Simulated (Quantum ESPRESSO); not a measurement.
# Refining one setting for Sc₅Si₃ (P6_3/mcm, 16 atoms in the cell)

Space group P6₃/mcm (No. 193); a = b = 7.895 Å, c = 5.845 Å, α = β = 90.00°, γ = 120.00°

```
atom  site  symmetry       x       y       z
----  ----  --------  ------  ------  ------
Sc      6g       m2m  0.2416  0.2416  0.7500
Sc      4d       3.2  0.3333  0.6667  0.0000
Si      6g       m2m  0.3947  0.3947  0.2500
```

Computed with PBEsol, GBRV 1.5 ultrasoft (PBESOL) pseudopotentials (plane waves; Quantum ESPRESSO).

The starting cell comes from a database of computed structures (which also holds hypothetical and non-ambient phases and stackings), without a prior relaxation at this level. In the base run, with a pressure of about -3 GPa the cell is away from its equilibrium volume at this level.

Held fixed: occupations = smearing; smearing = fd; degauss = 0.0036749 Ry; potentials = {Sc: sc_pbesol_v1.uspp.F.UPF, Si: si_pbesol_v1.uspp.F.UPF}; K_POINTS = automatic 3 3 4 0 0 0; conv_thr = 1e-10 Ry. Moved along with it: ecutrho.

ΔF is the free energy per atom less that of the last row (75 Ry).

The series runs over ecutwfc = 20 Ry; 25 Ry; 30 Ry; 35 Ry; 40 Ry; 45 Ry; 50 Ry; 57 Ry; 65 Ry; 75 Ry.

### Question
From which setting on does the energy stay within 1 meV/atom of the last one?

### Answer
From ecutwfc = 57 Ry on; the one before it is off by 1.3 meV/atom.

### Question
From which setting on does the pressure stay within 1 GPa of the last one?

### Answer
From ecutwfc = 25 Ry on; the one before it is off by 1.7 GPa. The value it settles on is -3.0 GPa at this level of theory and with the other settings as held.

| ecutwfc | ΔF (meV/atom) | pressure (GPa) | largest force (eV/Å) | plane waves | iterations |
|---|---|---|---|---|---|
| 20 Ry | 72.5 | -4.72 | 0.083 | 3268 | 15 |
| 25 Ry | 19.8 | -3.63 | 0.084 | 4512 | 14 |
| 30 Ry | 10.0 | -3.07 | 0.083 | 5955 | 14 |
| 35 Ry | 7.0 | -3.14 | 0.084 | 7470 | 14 |
| 40 Ry | 3.4 | -3.11 | 0.084 | 9112 | 14 |
| 45 Ry | 1.68 | -3.03 | 0.083 | 10896 | 15 |
| 50 Ry | 1.30 | -3.01 | 0.084 | 12757 | 14 |
| 57 Ry | 0.72 | -3.02 | 0.084 | 15483 | 14 |
| 65 Ry | 0.14 | -3.01 | 0.084 | 18928 | 14 |
| 75 Ry | 0.00 | -3.00 | 0.084 | 23406 | 14 |
